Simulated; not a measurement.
## As interstitial (zinc-blende GaAs host)

Level of theory: PBE, PAW (plane waves to 420 eV). The supercell holds 64 host sites (2×2×2 repeats of a cell of 8 atoms), with a 2×2×2 shifted k-point sampling for the final energies. Site at the start: void with 4Ga nearest. Finite-size correction: monopole term and site-potential alignment. Dielectric constants: PBE linear response of the host. Host gap at this level: 0.16 eV. These values are not converged in cell size to better than tenths of an eV. PBE closes or nearly closes this host's gap, so even the neutral cell can hold carriers in host bands. Spin–orbit coupling is left out. Each state is the lowest found from its start.

Formation energies E_f are given with the Fermi level at the valence-band maximum. Chemical conditions: As-rich (Δμ(As) = 0.00 eV; only phases computed here count, gases as isolated molecules at 0 K); Ga-rich (Δμ(As) = -0.70 eV; only phases computed here count, gases as isolated molecules at 0 K). Reference phases: As: rhombohedral As.

In at least one state atoms left their starting sites on relaxation (a large move, or an atom on the emptied site), so the name describes the start.

The name describes the start; the neighbours show where the atoms ended.

Charges with a result: +2, +1, 0, −1, −2. Others weren't obtained, and one of them could lie lower, also by skipping a charge.

```json
[
 {"charge": "+2†", "moment (μB)": "quenched", "largest move off a lattice site (Å)": "1.35", "neighbours of the last As atom of the defect at the end (Å)": "As 2.33, Ga 2.53, Ga 2.77, Ga 2.77, As 3.15, As 3.18, As 3.18", "image correction with alignment (eV)": "0.73", "E_f, As-rich (eV)": "–", "E_f, Ga-rich (eV)": "–"},
 {"charge": "+1†", "moment (μB)": "not spin-polarised", "largest move off a lattice site (Å)": "0.96", "neighbours of the last As atom of the defect at the end (Å)": "Ga 2.33, As 2.46, As 2.46, Ga 3.04, Ga 3.04", "image correction with alignment (eV)": "0.28", "E_f, As-rich (eV)": "–", "E_f, Ga-rich (eV)": "–"},
 {"charge": "0†", "moment (μB)": "1.0", "largest move off a lattice site (Å)": "0.90", "neighbours of the last As atom of the defect at the end (Å)": "Ga 2.34, As 2.38, Ga 2.67", "image correction with alignment (eV)": "0.00", "E_f, As-rich (eV)": "3.50", "E_f, Ga-rich (eV)": "4.20"},
 {"charge": "−1†", "moment (μB)": "not spin-polarised", "largest move off a lattice site (Å)": "0.88", "neighbours of the last As atom of the defect at the end (Å)": "Ga 2.34, As 2.47, As 2.47, Ga 2.99, Ga 2.99, As 3.25, Ga 3.26", "image correction with alignment (eV)": "-0.14", "E_f, As-rich (eV)": "–", "E_f, Ga-rich (eV)": "–"},
 {"charge": "−2†", "moment (μB)": "quenched", "largest move off a lattice site (Å)": "1.34", "neighbours of the last As atom of the defect at the end (Å)": "Ga 2.37, As 2.43, Ga 2.43, Ga 3.03, As 3.07, As 3.25, As 3.27", "image correction with alignment (eV)": "-0.07", "E_f, As-rich (eV)": "–", "E_f, Ga-rich (eV)": "–"}
]
```

† Not settled in this cell, so no level is given: charge +2: a level filled in part, carriers not clearly localised, level within 0.1 eV of a band edge or past it; charge +1: carriers not clearly localised; charge 0: level within 0.1 eV of a band edge or past it; charge −1: carriers not clearly localised, level within 0.1 eV of a band edge or past it; charge −2: a level filled in part, carriers not clearly localised, level within 0.1 eV of a band edge or past it.

Starting moments that weren't kept: charge +2 began with 1 μB and ended with 0.0; charge −2 began with 1 μB and ended with 0.0.

Not the lowest form: the same atoms on another site or from another start ended lower, by 0.22 eV at charge 0; by 0.68 eV at charge −1.

Flagged in the runs: a strain field that reaches the edge of the cell.
